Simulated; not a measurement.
Σ41 (001) twist, annealed from start 1, in Al (fcc)

Prepared with Mendelev's EAM (Al_mm.eam.fs) (LAMMPS): 40 ps at 600 K, cooling over 40 ps and minimisation with the cell free along the normal, at the potential's lattice parameter; then scaled to the PBE one. Geometry as solved with PBE, support functions at accuracy medium on the grid of 420 eV (unnamed code).

```xyz
652
Lattice="18.30 0.00 0.00 0.00 18.30 0.00 0.00 0.00 32.29" Properties=species:S:1:pos:R:3 pbc="T T T"
Al    16.28    18.00     1.03
Al    12.26     0.15     1.03
Al    14.49     1.94     1.03
Al    16.73     3.72     1.02
Al     8.24     0.60     1.03
Al    10.46     2.38     1.02
Al    12.70     4.17     1.03
Al    14.93     5.95     1.03
Al    17.17     7.73     1.03
Al     4.24     1.04     1.03
Al     6.46     2.82     1.03
Al     8.68     4.61     1.03
Al    10.92     6.40     1.03
Al    13.15     8.18     1.04
Al    15.38     9.97     1.04
Al    17.62    11.75     1.03
Al     0.22     1.49     1.03
Al     2.46     3.27     1.02
Al     4.68     5.05     1.03
Al     6.91     6.83     1.02
Al     9.14     8.62     1.03
Al    11.37    10.41     1.04
Al    13.60    12.19     1.04
Al    15.83    13.98     1.03
Al    18.06    15.77     1.03
Al     0.66     5.50     1.03
Al     2.89     7.28     1.03
Al     5.13     9.07     1.03
Al     7.36    10.86     1.03
Al     9.58    12.64     1.03
Al    11.82    14.43     1.03
Al    14.05    16.21     1.03
Al     1.10     9.52     1.03
Al     3.34    11.30     1.03
Al     5.57    13.09     1.02
Al     7.80    14.88     1.03
Al    10.03    16.66     1.03
Al     1.55    13.54     1.03
Al     3.79    15.33     1.03
Al     6.01    17.12     1.02
Al     2.00    17.56     1.03
Al    14.27    18.22     3.04
Al    16.51     1.71     3.05
Al    16.28    18.00     5.06
Al    10.25     0.38     3.04
Al    12.48     2.16     3.05
Al    14.71     3.94     3.05
Al    16.95     5.72     3.04
Al    12.26     0.15     5.06
Al    14.49     1.94     5.06
Al    16.73     3.72     5.06
Al     6.24     0.82     3.05
Al     8.47     2.60     3.05
Al    10.70     4.39     3.05
Al    12.93     6.17     3.04
Al    15.16     7.96     3.05
Al    17.39     9.75     3.04
Al     8.24     0.60     5.06
Al    10.47     2.38     5.06
Al    12.70     4.16     5.07
Al    14.94     5.95     5.07
Al    17.17     7.74     5.07
Al    18.29    17.78     3.04
Al     2.22     1.27     3.04
Al     4.46     3.05     3.05
Al     6.68     4.83     3.06
Al     8.91     6.62     3.04
Al    11.15     8.40     3.05
Al    13.38    10.19     3.05
Al    15.61    11.97     3.04
Al    17.84    13.76     3.04
Al     4.23     1.04     5.07
Al     6.46     2.83     5.07
Al     8.69     4.61     5.07
Al    10.92     6.39     5.07
Al    13.15     8.18     5.07
Al    15.38     9.97     5.06
Al    17.62    11.75     5.06
Al     0.44     3.49     3.04
Al     2.67     5.28     3.04
Al     4.90     7.06     3.04
Al     7.13     8.85     3.05
Al     9.36    10.63     3.05
Al    11.59    12.42     3.05
Al    13.82    14.20     3.04
Al    16.06    15.99     3.04
Al     0.22     1.49     5.06
Al     2.45     3.27     5.06
Al     4.68     5.05     5.06
Al     6.91     6.84     5.06
Al     9.14     8.63     5.07
Al    11.37    10.41     5.07
Al    13.60    12.19     5.06
Al    15.83    13.98     5.06
Al    18.07    15.77     5.06
Al     0.88     7.51     3.04
Al     3.11     9.29     3.04
Al     5.35    11.08     3.05
Al     7.58    12.87     3.05
Al     9.81    14.65     3.04
Al    12.04    16.44     3.04
Al     0.66     5.50     5.06
Al     2.89     7.28     5.06
Al     5.13     9.07     5.06
Al     7.35    10.85     5.07
Al     9.58    12.64     5.07
Al    11.82    14.43     5.07
Al    14.05    16.21     5.06
Al     1.33    11.53     3.04
Al     3.56    13.31     3.04
Al     5.79    15.10     3.04
Al     8.02    16.89     3.04
Al     1.10     9.52     5.06
Al     3.34    11.31     5.06
Al     5.57    13.09     5.06
Al     7.80    14.88     5.06
Al    10.03    16.66     5.06
Al     1.78    15.55     3.04
Al     4.01    17.33     3.04
Al     1.55    13.54     5.06
Al     3.78    15.32     5.06
Al     6.02    17.11     5.06
Al     2.00    17.55     5.06
Al    14.27    18.22     7.08
Al    16.50     1.71     7.08
Al    16.28    18.00     9.10
Al    10.25     0.37     7.08
Al    12.48     2.16     7.08
Al    14.71     3.94     7.08
Al    16.95     5.72     7.08
Al    12.26     0.15     9.10
Al    14.49     1.94     9.10
Al    16.73     3.72     9.10
Al     6.24     0.82     7.08
Al     8.46     2.61     7.08
Al    10.70     4.39     7.08
Al    12.93     6.17     7.09
Al    15.16     7.96     7.09
Al    17.39     9.74     7.09
Al     8.24     0.60     9.10
Al    10.47     2.38     9.10
Al    12.70     4.17     9.10
Al    14.94     5.95     9.10
Al    17.17     7.74     9.10
Al    18.29    17.77     7.08
Al     2.22     1.27     7.08
Al     4.46     3.05     7.08
Al     6.68     4.83     7.08
Al     8.91     6.62     7.09
Al    11.15     8.41     7.09
Al    13.38    10.19     7.09
Al    15.61    11.97     7.09
Al    17.84    13.76     7.08
Al     4.23     1.04     9.10
Al     6.46     2.83     9.10
Al     8.69     4.61     9.10
Al    10.92     6.40     9.10
Al    13.15     8.18     9.10
Al    15.39     9.97     9.10
Al    17.61    11.75     9.10
Al     0.44     3.49     7.08
Al     2.67     5.27     7.08
Al     4.90     7.06     7.08
Al     7.13     8.85     7.08
Al     9.36    10.63     7.09
Al    11.59    12.42     7.09
Al    13.82    14.20     7.09
Al    16.06    15.99     7.08
Al     0.22     1.49     9.10
Al     2.45     3.27     9.10
Al     4.68     5.05     9.10
Al     6.91     6.84     9.10
Al     9.14     8.62     9.10
Al    11.37    10.41     9.10
Al    13.60    12.20     9.10
Al    15.83    13.98     9.10
Al    18.07    15.77     9.10
Al     0.88     7.51     7.08
Al     3.11     9.30     7.08
Al     5.35    11.08     7.08
Al     7.58    12.87     7.08
Al     9.81    14.65     7.08
Al    12.04    16.44     7.08
Al     0.66     5.50     9.10
Al     2.89     7.28     9.10
Al     5.13     9.07     9.10
Al     7.36    10.86     9.10
Al     9.59    12.64     9.10
Al    11.82    14.43     9.10
Al    14.05    16.21     9.10
Al     1.33    11.53     7.08
Al     3.56    13.31     7.08
Al     5.79    15.10     7.08
Al     8.02    16.89     7.08
Al     1.10     9.52     9.10
Al     3.34    11.31     9.10
Al     5.57    13.09     9.10
Al     7.80    14.88     9.10
Al    10.03    16.66     9.10
Al     1.77    15.55     7.08
Al     4.01    17.33     7.08
Al     1.55    13.54     9.10
Al     3.78    15.32     9.10
Al     6.01    17.11     9.10
Al     2.00    17.55     9.10
Al    14.27    18.22    11.12
Al    16.51     1.71    11.12
Al    16.28    18.00    13.14
Al    10.25     0.37    11.12
Al    12.48     2.16    11.12
Al    14.71     3.95    11.12
Al    16.95     5.73    11.12
Al    12.26     0.15    13.14
Al    14.49     1.93    13.14
Al    16.73     3.72    13.14
Al     6.24     0.82    11.12
Al     8.47     2.60    11.12
Al    10.69     4.39    11.12
Al    12.93     6.17    11.12
Al    15.16     7.96    11.12
Al    17.39     9.74    11.12
Al     8.25     0.59    13.14
Al    10.47     2.38    13.14
Al    12.71     4.17    13.14
Al    14.94     5.95    13.14
Al    17.17     7.73    13.14
Al    18.29    17.78    11.12
Al     2.23     1.26    11.12
Al     4.45     3.05    11.12
Al     6.68     4.84    11.12
Al     8.92     6.62    11.12
Al    11.15     8.40    11.12
Al    13.38    10.19    11.12
Al    15.61    11.98    11.12
Al    17.84    13.76    11.12
Al     4.23     1.04    13.14
Al     6.46     2.82    13.14
Al     8.69     4.61    13.14
Al    10.92     6.40    13.14
Al    13.15     8.18    13.14
Al    15.39     9.97    13.14
Al    17.62    11.75    13.14
Al     0.44     3.49    11.12
Al     2.67     5.28    11.12
Al     4.90     7.06    11.12
Al     7.13     8.85    11.12
Al     9.36    10.63    11.12
Al    11.59    12.42    11.12
Al    13.82    14.20    11.12
Al    16.06    15.99    11.12
Al     0.22     1.48    13.14
Al     2.45     3.27    13.14
Al     4.67     5.06    13.14
Al     6.91     6.84    13.14
Al     9.14     8.62    13.14
Al    11.37    10.41    13.14
Al    13.60    12.20    13.14
Al    15.83    13.98    13.14
Al    18.07    15.77    13.14
Al     0.88     7.51    11.12
Al     3.11     9.29    11.12
Al     5.34    11.08    11.12
Al     7.58    12.87    11.12
Al     9.81    14.65    11.12
Al    12.04    16.44    11.12
Al     0.66     5.50    13.14
Al     2.89     7.28    13.14
Al     5.12     9.07    13.14
Al     7.36    10.86    13.14
Al     9.59    12.64    13.14
Al    11.82    14.43    13.14
Al    14.05    16.21    13.14
Al     1.33    11.53    11.12
Al     3.56    13.31    11.12
Al     5.79    15.10    11.12
Al     8.02    16.89    11.12
Al     1.10     9.52    13.14
Al     3.33    11.31    13.14
Al     5.56    13.09    13.14
Al     7.80    14.88    13.14
Al    10.03    16.66    13.14
Al     1.77    15.55    11.12
Al     4.01    17.33    11.12
Al     1.55    13.54    13.14
Al     3.78    15.33    13.14
Al     6.01    17.11    13.14
Al     2.00    17.56    13.14
Al    14.27    18.22    15.16
Al    16.51     1.71    15.16
Al    10.24     0.37    15.16
Al    12.48     2.16    15.16
Al    14.71     3.94    15.16
Al    16.95     5.73    15.16
Al     6.24     0.82    15.15
Al     8.47     2.60    15.16
Al    10.69     4.39    15.16
Al    12.93     6.17    15.16
Al    15.16     7.96    15.16
Al    17.39     9.74    15.16
Al    18.29    17.78    15.16
Al     2.23     1.26    15.15
Al     4.45     3.05    15.15
Al     6.68     4.84    15.16
Al     8.91     6.62    15.15
Al    11.14     8.40    15.16
Al    13.38    10.19    15.16
Al    15.61    11.97    15.16
Al    17.84    13.76    15.16
Al     0.44     3.49    15.16
Al     2.67     5.28    15.16
Al     4.90     7.06    15.16
Al     7.13     8.85    15.16
Al     9.36    10.63    15.16
Al    11.59    12.42    15.16
Al    13.82    14.21    15.16
Al    16.06    15.99    15.16
Al     0.88     7.51    15.16
Al     3.11     9.29    15.16
Al     5.35    11.08    15.16
Al     7.58    12.87    15.16
Al     9.81    14.65    15.16
Al    12.04    16.44    15.16
Al     1.33    11.53    15.16
Al     3.56    13.32    15.16
Al     5.79    15.10    15.16
Al     8.02    16.89    15.16
Al     1.78    15.55    15.16
Al     4.01    17.33    15.15
Al    16.73     3.72    17.18
Al    12.70     4.17    17.18
Al    14.94     5.95    17.17
Al    13.60    12.20    17.17
Al     8.69     4.61    17.16
Al    10.92     6.39    17.16
Al    13.15     8.18    17.17
Al    11.37    10.41    17.17
Al    15.83    13.99    17.17
Al     0.66     5.50    17.17
Al     4.68     5.04    17.19
Al     6.90     6.84    17.17
Al     9.14     8.62    17.17
Al     9.58    12.64    17.17
Al    11.82    14.43    17.17
Al    14.05    16.22    17.18
Al     0.23     1.49    17.19
Al    17.17     7.73    17.17
Al     2.90     7.28    17.18
Al     5.12     9.07    17.18
Al     7.36    10.86    17.18
Al     7.80    14.88    17.17
Al    10.03    16.67    17.17
Al    12.26     0.15    17.18
Al    14.49     1.93    17.18
Al    15.38     9.96    17.17
Al     1.11     9.52    17.18
Al     3.34    11.30    17.18
Al     5.57    13.09    17.18
Al     6.01    17.12    17.17
Al     8.23     0.60    17.19
Al    10.47     2.38    17.18
Al    17.62    11.75    17.18
Al     1.55    13.54    17.18
Al     3.79    15.34    17.19
Al     2.45     3.26    17.18
Al     6.46     2.82    17.18
Al    18.07    15.77    17.18
Al     2.01    17.56    17.18
Al    18.29    17.78    19.19
Al    16.28    18.00    17.18
Al    14.71     3.94    19.19
Al    16.95     5.73    19.20
Al    16.73     3.72    21.21
Al    10.69     4.39    19.19
Al    12.92     6.18    19.20
Al    15.16     7.95    19.19
Al    15.61    11.97    19.18
Al    12.70     4.17    21.22
Al    14.95     5.95    21.22
Al    15.38     9.96    21.21
Al     4.45     3.01    19.23
Al     6.68     4.84    19.19
Al     8.91     6.62    19.19
Al    11.14     8.40    19.19
Al    11.59    12.42    19.19
Al    13.82    14.20    19.19
Al     8.68     4.63    21.24
Al    10.89     6.40    21.25
Al    13.15     8.17    21.21
Al    13.38    10.19    19.18
Al    13.60    12.19    21.21
Al    16.50     1.71    19.20
Al     2.26     1.26    19.23
Al     2.68     5.28    19.20
Al     4.91     7.07    19.21
Al     7.13     8.85    19.19
Al     9.36    10.62    19.20
Al     9.80    14.65    19.20
Al    12.04    16.44    19.19
Al    14.27    18.23    19.20
Al     2.49     3.23    21.21
Al     4.68     5.06    21.22
Al     6.94     6.84    21.25
Al     9.14     8.59    21.25
Al    11.36    10.41    21.21
Al    11.81    14.43    21.21
Al    14.05    16.22    21.21
Al     0.44     3.49    19.20
Al     0.89     7.51    19.20
Al     3.12     9.29    19.20
Al     5.34    11.08    19.20
Al     7.58    12.87    19.19
Al     8.02    16.89    19.20
Al    10.25     0.38    19.20
Al    12.48     2.16    19.19
Al     0.21     1.48    21.21
Al     0.67     5.49    21.22
Al     2.89     7.29    21.22
Al     5.12     9.07    21.21
Al     7.36    10.86    21.22
Al     9.58    12.65    21.22
Al    10.03    16.67    21.22
Al    12.26     0.16    21.21
Al    14.48     1.93    21.21
Al    17.39     9.74    19.19
Al     1.33    11.52    19.19
Al     3.56    13.31    19.19
Al     5.78    15.10    19.20
Al     6.20     0.83    19.23
Al     8.46     2.61    19.21
Al    17.17     7.73    21.22
Al     1.11     9.51    21.21
Al     3.35    11.30    21.21
Al     5.57    13.08    21.21
Al     7.79    14.89    21.22
Al     8.25     0.59    21.22
Al    10.47     2.38    21.22
Al    17.84    13.76    19.19
Al     1.78    15.55    19.19
Al     4.01    17.37    19.23
Al     4.23     1.04    17.17
Al    17.61    11.75    21.21
Al     1.56    13.53    21.21
Al     3.79    15.32    21.21
Al     5.98    17.15    21.21
Al     6.43     2.79    21.21
Al    16.06    15.99    19.19
Al    15.83    13.98    21.21
Al    18.08    15.78    21.21
Al     2.04    17.59    21.21
Al    16.27    18.00    21.21
Al    14.71     3.95    23.22
Al    16.96     5.73    23.23
Al    16.73     3.72    25.25
Al    10.65     4.43    23.23
Al    12.93     6.19    23.24
Al    15.16     7.96    23.23
Al    15.60    11.97    23.23
Al    12.70     4.16    25.25
Al    14.94     5.95    25.25
Al    17.18     7.74    25.25
Al     4.47     3.03    23.18
Al     6.72     4.87    23.22
Al    11.11     8.37    23.23
Al    13.37    10.18    23.23
Al    13.59    12.15    25.28
Al    13.82    14.19    23.24
Al     8.69     4.65    25.21
Al    10.89     6.40    25.22
Al    13.15     8.21    25.28
Al    15.34     9.97    25.28
Al    15.82    13.98    25.25
Al    18.29    17.78    23.22
Al     2.26     1.26    23.19
Al     2.67     5.28    23.22
Al     4.90     7.07    23.23
Al     7.16     8.81    23.23
Al     9.37    10.63    23.24
Al    11.59    12.42    23.23
Al    12.04    16.44    23.23
Al    14.27    18.23    23.23
Al     2.47     3.27    25.26
Al     4.68     5.04    25.23
Al     6.94     6.82    25.23
Al     9.13     8.60    25.22
Al    11.40    10.40    25.28
Al    11.81    14.43    25.25
Al    14.04    16.22    25.25
Al    16.49     1.71    23.22
Al     0.88     7.50    23.23
Al     3.12     9.29    23.23
Al     5.35    11.07    23.22
Al     7.58    12.87    23.22
Al     9.80    14.66    23.23
Al    10.25     0.37    23.23
Al    12.47     2.17    23.23
Al     0.23     1.49    25.24
Al     0.44     3.49    23.22
Al     2.89     7.29    25.24
Al     5.12     9.07    25.25
Al     7.35    10.85    25.25
Al     9.58    12.64    25.25
Al    10.02    16.66    25.24
Al    12.26     0.16    25.25
Al    14.48     1.93    25.25
Al    17.38     9.74    23.24
Al     1.33    11.52    23.23
Al     3.56    13.30    23.22
Al     5.79    15.10    23.22
Al     8.03    16.89    23.23
Al     8.47     2.60    23.22
Al     0.66     5.50    25.25
Al     1.11     9.51    25.25
Al     3.35    11.30    25.25
Al     5.56    13.08    25.25
Al     7.81    14.88    25.25
Al     8.23     0.60    25.23
Al    10.45     2.38    25.25
Al    17.84    13.76    23.23
Al     1.79    15.54    23.23
Al     4.01    17.37    23.19
Al     6.21     0.82    23.18
Al    17.61    11.74    25.25
Al     1.55    13.54    25.25
Al     3.79    15.34    25.24
Al     6.02    17.13    25.26
Al     6.46     2.83    25.25
Al    16.05    15.99    23.23
Al    18.07    15.76    25.25
Al     2.01    17.56    25.25
Al     4.24     1.05    25.24
Al    16.28    18.01    25.25
Al    14.71     3.94    27.27
Al    16.93     5.73    27.26
Al    16.72     3.72    29.28
Al    10.69     4.38    27.27
Al    12.92     6.17    27.26
Al    15.12     8.00    27.26
Al    15.56    11.93    27.27
Al    12.71     4.16    29.28
Al    14.92     5.95    29.28
Al    17.17     7.74    29.28
Al     8.64     4.58    29.29
Al     6.68     4.80    27.30
Al     8.92     6.63    27.27
Al    11.18     8.43    27.27
Al    11.63    12.37    27.26
Al    13.81    14.21    27.27
Al    10.91     6.38    29.29
Al    13.16     8.21    29.24
Al    15.35     9.97    29.24
Al    13.59    12.16    29.24
Al    18.07    15.76    29.28
Al    18.30    17.78    27.27
Al     2.23     1.28    27.28
Al     2.67     5.27    27.27
Al     4.92     7.06    27.26
Al     7.13     8.85    27.27
Al     9.35    10.62    27.26
Al     9.82    14.64    27.26
Al    12.04    16.45    27.27
Al    14.27    18.23    27.27
Al     4.49     3.04    31.28
Al     4.72     5.01    29.28
Al     6.91     6.84    29.29
Al     9.13     8.64    29.28
Al    11.41    10.40    29.24
Al    15.83    13.98    29.28
Al    14.04    16.22    29.28
Al     0.43     3.49    27.27
Al     0.89     7.51    27.26
Al     3.12     9.29    27.27
Al     5.35    11.08    27.28
Al     7.57    12.86    27.27
Al     8.01    16.89    27.27
Al    10.25     0.38    27.27
Al    12.49     2.16    27.27
Al    16.50     1.72    27.27
Al     2.45     3.27    29.29
Al     2.91     7.28    29.28
Al     5.13     9.08    29.28
Al     7.35    10.86    29.28
Al     9.58    12.63    29.28
Al    11.82    14.43    29.28
Al    12.26     0.16    29.28
Al    14.49     1.94    29.28
Al    17.39     9.74    27.26
Al     1.33    11.52    27.27
Al     3.57    13.31    27.27
Al     5.80    15.09    27.27
Al     6.25     0.86    27.31
Al     8.43     2.62    27.29
Al     0.66     5.50    29.29
Al     1.11     9.52    29.28
Al     3.34    11.30    29.28
Al     5.57    13.08    29.28
Al     7.80    14.87    29.29
Al    10.02    16.68    29.29
Al    10.48     2.38    29.28
Al    17.83    13.75    27.27
Al     1.78    15.55    27.27
Al     4.02    17.33    27.28
Al     4.49     3.05    27.31
Al    17.62    11.74    29.28
Al     1.54    13.54    29.28
Al     3.79    15.32    29.29
Al     6.02    17.11    29.29
Al     8.21     0.65    29.29
Al    16.05    15.99    27.27
Al     2.01    17.57    29.29
Al     4.28     1.08    29.29
Al     0.21     1.49    29.28
Al    16.28    18.01    29.28
Al    14.71     3.94    31.30
Al    15.16     7.96    31.30
Al    10.70     4.38    31.30
Al    12.93     6.19    31.29
Al    11.15     8.40    31.31
Al    15.60    11.97    31.30
Al     6.24     0.86    31.28
Al     6.68     4.80    31.27
Al     8.91     6.62    31.31
Al     9.37    10.63    31.29
Al    13.38    10.19    31.31
Al    13.82    14.19    31.29
Al    16.50     1.72    31.30
Al     0.43     3.49    31.30
Al     2.67     5.27    31.30
Al     4.91     7.06    31.30
Al     7.13     8.86    31.30
Al     7.58    12.86    31.30
Al    11.60    12.41    31.30
Al    12.03    16.43    31.30
Al    14.27    18.23    31.30
Al    16.94     5.72    31.30
Al     0.89     7.51    31.30
Al     3.12     9.29    31.30
Al     5.35    11.08    31.29
Al     5.79    15.09    31.30
Al     9.81    14.65    31.30
Al    10.25     0.38    31.30
Al    12.49     2.16    31.29
Al    17.38     9.74    31.29
Al     1.32    11.52    31.30
Al     3.57    13.31    31.30
Al     4.01    17.33    31.31
Al     8.02    16.89    31.30
Al     8.43     2.61    31.27
Al    17.84    13.76    31.30
Al     1.78    15.55    31.30
Al    18.29    17.78    31.30
Al     2.23     1.27    31.30
Al    16.05    15.99    31.30
```
